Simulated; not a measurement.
NaCl (rock salt), cut as (110) film, 2 layers, bare; geometry relaxed with PBE. The relaxation kept the symmetry of its start, so a lower minimum of less symmetry isn't excluded. The in-plane lattice is held at the bulk value. The smallest surface cell admits no reconstruction. With PBE the gap on the k-mesh of the run is 4.49 eV. k-points: Γ-centred 5×7×1 mesh; occupations: Fermi-Dirac, 0.020 eV; spin polarisation not allowed. Spin-orbit coupling is left out.

Q: What gap does HSE06 give on the same geometry and mesh?

A: 5.74 eV, wider by 1.25 eV.
